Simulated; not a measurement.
## Unnamed-code run on CsMg₆Co (Amm2, 8 atoms in the cell): self-consistent single point

Method of the run: LDA (PW92), PAW files made with PBE (plane waves; the unnamed code).

The input file:

Unnamed-code input:
```yaml
# CsMg6Co
crystal:
  lattice:
    - [3.906970, 0.000000, 0.000000]
    - [0.000000, 4.513170, 6.622715]
    - [0.000000, -4.513170, 6.622715]
  atoms:
    - { symbol: Cs, position: [0.000000, 0.171920, 0.171920] }
    - { symbol: Mg, position: [0.000000, 0.685130, 0.166110] }
    - { symbol: Mg, position: [0.000000, 0.166110, 0.685130] }
    - { symbol: Mg, position: [0.500000, 0.768210, 0.449290] }
    - { symbol: Mg, position: [0.500000, 0.449290, 0.768210] }
    - { symbol: Mg, position: [0.500000, 0.819420, 0.819420] }
    - { symbol: Mg, position: [0.500000, 0.408530, 0.408530] }
    - { symbol: Co, position: [0.000000, 0.531380, 0.531380], spin: 3.0 }
basis:
  ecutwfc: 30.9 Ry
kpoints:
  mp_grid: { grid: [6, 3, 3] }
hamiltonian:
  xc: lda
  pseudopotentials: { paw: { folder: ./paw }, kind: paw }
magnetization:
  spin_polarized: true
scf:
  occupations: { method: cold, width: 0.02 Ry }
output:
  forces: true
  eigenvalues: true
  stress: true
```

Output, abridged:

```
WARN dft: RAYON_NUM_THREADS=1 ignored (pool sized by the plan → 1); use --threads N
Pseudopotentials: kind: paw
Pseudopotential: Cs, paw, valence charge 9
Pseudopotential: Mg, paw, valence charge 10
Pseudopotential: Co, paw, valence charge 17
Crystal: 8 atoms, lattice volume = 233.554 Å³
Basis set: ecut = 420.4159175005146 eV, 4569 PW (Γ)
Bands: 54, of which v1, the nominal top of the filled ones, is band 43 counted from 1 (42 counted from 0)
Symmetry: 4 space group operations
Space group: Amm2 (ITA 38), of the structure as read, at distance tolerance 6.2e-5 Å
Magnetic group: BNS 38.187 (UNI 285), of the structure as read, at distance tolerance 6.2e-5 Å
k-points: 16 of 54 (time reversal used)
PAW frozen core: Cs, regenerated for the run's functional, and the local potential with it
PAW frozen core: Mg, regenerated for the run's functional, and the local potential with it
PAW frozen core: Co, regenerated for the run's functional, and the local potential with it
Initial density: superposition of atomic densities (chi_scale 0.1, normalization cell, long waves kept (reshape's long-wave potential 0.04 eV rms))
Starting moments: Σ|m| = 3 μB on 1 of 8 sites
Initial wavefunctions: pseudopotential atomic-orbital guess
Eigensolver: davidson
Functional: x = slater, c = lda
SCF iter   1: F=—  HF=-21977.082025 eV  |F-HF|=—  |Δ(HF+E_count)|=         —  Δρ=7.26e-2 (↑7.26e-2 ↓1.41e-2)  dr2=1.57e1  dr2_m=2.18e0  M=1.569 μB ∫|m|=2.337 μB  β_m=0.30  ethr=3.10e-3  ⟨swp⟩=8.4  Hψ=7268  notcnv=0
Mixer restart at iter 1: flushing history
all-band conjugate gradients solve this SCF's bands
preconditioner: auto → Kerker (q_TF=auto, 2.310 Å⁻¹)
spin=Collinear: Kerker preconditioning applied to the charge; magnetization (m = ρ↑ − ρ↓) channel mixes plain (no charge-response kernel on spin).
SCF iter   2: F=—  HF=-21973.352814 eV  |F-HF|=—  |Δ(HF+E_count)|=    3.73e0  Δρ=4.30e-2 (↑2.14e-2 ↓4.30e-2)  dr2=1.49e0  dr2_m=2.07e0  M=1.279 μB ∫|m|=1.834 μB  β_m=0.32  ethr=3.10e-3  ⟨swp⟩=3.5  Hψ=4163  notcnv=0  defer=66
   [... lines left out ...]
SCF iter  22: F=—  HF=-21974.849892 eV  |F-HF|=—  |Δ(HF+E_count)|=   7.77e-8  S|Δr|=    0.00e0  Δρ=3.79e-6 (↑3.28e-6 ↓3.79e-6)  dr2=1.24e-7  dr2_m=1.44e-10  M=0.000 μB ∫|m|=0.000 μB  β_m=0.95  ethr=2.41e-9  ⟨swp⟩=1.8  Hψ=1693  notcnv=0  defer=68
SCF iter  23: F=—  HF=-21974.849892 eV  |F-HF|=—  |Δ(HF+E_count)|=   1.69e-9  S|Δr|=    0.00e0  Δρ=2.64e-6 (↑2.12e-6 ↓2.64e-6)  dr2=5.33e-8  dr2_m=1.47e-10  M=0.000 μB ∫|m|=0.000 μB  β_m=0.97  ethr=1.16e-10  ⟨swp⟩=11.0  Hψ=5561  notcnv=0
SCF iter  24: F=—  HF=-21974.849892 eV  |F-HF|=—  |Δ(HF+E_count)|=   1.68e-9  S|Δr|=    0.00e0  Δρ=9.02e-7 (↑9.02e-7 ↓4.83e-7)  dr2=4.29e-9  dr2_m=9.60e-11  M=0.000 μB ∫|m|=0.000 μB  β_m=0.99  ethr=6.20e-11  ⟨swp⟩=3.0  Hψ=3444  notcnv=0
SCF iter  25: F=-21974.849892 eV  HF=-21974.849892 eV  |F-HF|=1.02e-10  |Δ(HF+E_count)|=  1.02e-10  S|Δr|=    0.00e0  Δρ=2.38e-7 (↑2.38e-7 ↓2.19e-7)  dr2=6.82e-11  dr2_m=5.93e-11  M=0.000 μB ∫|m|=0.000 μB  ethr=4.99e-12  ⟨swp⟩=2.0  Hψ=3246  notcnv=0
SCF 1 converged in 25 iterations: F = -21974.849892 eV  dr2 = 6.82e-11
WARN: the starting moments were not kept: the SCF closed with an absolute magnetisation of 6.7e-5 μB, where they sum to 3 μB in size (1 site) …
Stability not checked (fill_not_monotonic)
SCF converged after 25 iterations
Magnetization: 0.0000 μB (43.0000 up, 43.0000 down)
Absolute magnetization: 0.0001 μB (∫|ρ↑−ρ↓|, with the PAW one-centre terms)
Spin contamination: 0.0000 ħ² per cell (⟨S²⟩ above its minimum at these occupations)
Per-site moments (μB) at R_I (Å): [(1.3893067731133846e-6, 1.5233523420873305), (-3.120518006931519e-7, 1.1258530334996928), (-3.120518011900408e-7, 1.1258530334996928), (-5.678788766748446e-7, 1.0865297461836814), (-5.678788763649512e-7, [...]
Free energy (F): -21974.849892 eV
Harris-Foulkes:  -21974.849892 eV  (|F-HF|=1.02e-10)
Internal energy: -21974.848953 eV  (E = F + TS)
E sigma→0 (E₀):  -21974.849579 eV
Entropy (-TS):   -0.000939 eV (-0.117 meV/atom)
Fermi energy:    4.897332 eV
--- Per-component energies (eV) ---
  E_band       = -2693.730040
  E_kinetic    = 855.151213
  E_local      = -17800.798008  (includes V_loc(G=0)·N_el)
  E_nonlocal   = 1648.534051
  E_hartree    = 6952.586597
  E_xc         = -420.889237
  E_vxc        = -452.577924  (∫ρ·V_xc dr)
  E_paw        = -8093.718595  (= ΣΔE_a)
  E_vpaw       = -849.211915  (= ΣTr[D̂ρ^β])
   [... lines left out ...]
  max |Σ_I F_I| component: 9.76e-7 eV/Å
--- Stress (GPa, compression-positive) ---
       -3.487943       0.000000       0.000000
        0.000000      -2.047559      -0.000000
        0.000000      -0.000000      -2.059763
  P = ⅓ Tr σ = -2.5318 GPa (-25.318 kbar)
  The stress holds the Pulay correction. Without it, at fixed plane waves, as pw.x and ABINIT print it: P = -2.5390 GPa
--- Band table (eV; the first three rows and the last of 32) ---
  k-point 0 ↑: bands = ["-88.2265", "-70.7841", "-70.5296", "-70.5296", "-70.2358", "-70.2337", "-70.0630", "-52.0020", "-51.9600", "-51.9133", "-38.2164", "-38.2143", "-38.1988", "-37.9838", "-37.9838", "-37.9685", "-37.9684", "-37.9164", [...]
  k-point 1 ↑: bands = ["-88.2265", "-70.7841", "-70.5296", "-70.5296", "-70.2358", "-70.2337", "-70.0630", "-52.0020", "-51.9600", "-51.9133", "-38.2164", "-38.2143", "-38.1988", "-37.9839", "-37.9838", "-37.9685", "-37.9684", "-37.9164", [...]
  k-point 2 ↑: bands = ["-88.2265", "-70.7841", "-70.5296", "-70.5296", "-70.2358", "-70.2337", "-70.0630", "-52.0020", "-51.9600", "-51.9133", "-38.2164", "-38.2143", "-38.1988", "-37.9838", "-37.9838", "-37.9685", "-37.9684", "-37.9164", [...]
  k-point 15 ↓: bands = ["-88.2264", "-70.7840", "-70.5295", "-70.5295", "-70.2358", "-70.2336", "-70.0630", "-52.0020", "-51.9599", "-51.9138", "-38.2163", "-38.2156", "-38.1987", "-37.9838", "-37.9837", "-37.9700", "-37.9697", "-37.9163", [...]
```

The run converged in 25 iterations.

The starting cell comes from a database of computed structures (which also holds hypothetical and non-ambient phases and stackings), without a prior relaxation at this level. The starting moments vanished: the run ended non-magnetic, which is probably not the lowest state, since at iteration 11 the SCF had nearly settled at −21974.955 eV, below the final −21974.850 eV. The energy, forces and stress belong to this non-magnetic state. The program warned that a starting moment was not kept. The unnamed code's pressure includes its estimate of the finite-basis (Pulay) stress.

Cost on one core of a shared machine: roughly 70 s.
